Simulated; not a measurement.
**One base run on GeO₂ (P3_121, 9 atoms in the cell) and variants with one or two settings moved**

```xyz
9
Lattice="4.9097 0.0000 0.0000 -2.4548 4.2519 0.0000 0.0000 0.0000 5.5868" Properties=species:S:1:pos:R:3 pbc="T T T"
Ge     1.3517     2.3413     0.0000
Ge     2.2062     0.0000     1.8623
Ge    -1.1031     1.9106     3.7246
O      0.5246     1.6820     4.2237
O      0.7358     3.8652     0.4991
O     -1.2604     2.9565     2.3614
O      1.1944     1.2953     1.3632
O      2.9794     2.5698     5.0878
O      3.1907     0.3867     3.2255
```

Base run A: PBE0, PAW files made with PBE, self-consistent single point.

Its settings: basis.ecutwfc = 420 eV; kpoints.mp_grid.grid = 4 4 3; hamiltonian.xc = pbe0; hamiltonian.pseudopotentials = {kind: paw} (the program's default PAW files); scf.occupations.method = fixed.

The starting cell comes from a database of computed structures (which also holds hypothetical and non-ambient phases and stackings), without a prior relaxation at this level. Its lattice was rescaled by a random factor within 2.5 % of one. In the base run, with a pressure of about 8 GPa the cell is away from its equilibrium volume at this level. The program's pressure includes its estimate of the finite-basis (Pulay) stress.

ΔF is the free energy per atom less that of run A. A dash stands where there is no value to compare (another energy zero or no entropy term, no result, no spin, no clean gap, or a mesh too coarse for one). Absolute energies have different zeros for different potentials, functionals, Hubbard and dispersion terms and are not compared across them.

Run A gave: pressure (GPa) 7.79; largest force (eV/Å) 0.413; gap on the mesh (eV) 6.613.

Runs:
- B: hamiltonian.xc: pbe0 → pbe [PBE]
- C: hamiltonian.xc: pbe0 → hse06 [HSE06]
- D: scf.convergence.dr2_threshold: default (1e-07 eV) → 1e-06 eV
- E: scf.mixing.preconditioner: default (the program chose none) → kerker; scf.mixing.q_tf: default → 0.2
- F: basis.precision: default → f64
- G: scf.mixing.algorithm: default (the program chose MSR1) → msr1; scf.mixing.ndim: default → 1

Question: What does run C change against A?

Answer: The pressure hardly changes (7.79 to 7.87 GPa), the largest force stays at 0.413 eV/Å and the gap on the mesh goes from 6.613 to 5.864 eV.

Question: What does run B change against A?

Answer: The pressure goes from 7.79 to 14.95 GPa, the largest force goes from 0.413 to 1.030 eV/Å and the gap on the mesh goes from 6.613 to 3.948 eV.

| run | ΔF (meV/atom) | pressure (GPa) | largest force (eV/Å) | gap on the mesh (eV) |
|---|---|---|---|---|
| A | 0.00 | 7.79 | 0.413 | 6.613 |
| B | – | 14.95 | 1.030 | 3.948 |
| C | – | 7.87 | 0.413 | 5.864 |
| D | 0.00 | 7.79 | 0.413 | 6.613 |
| E | 0.00 | 7.79 | 0.413 | 6.613 |
| F | 0.00 | 7.79 | 0.413 | 6.613 |
| G | 0.00 | 7.79 | 0.413 | 6.613 |

Keys are those of the program.
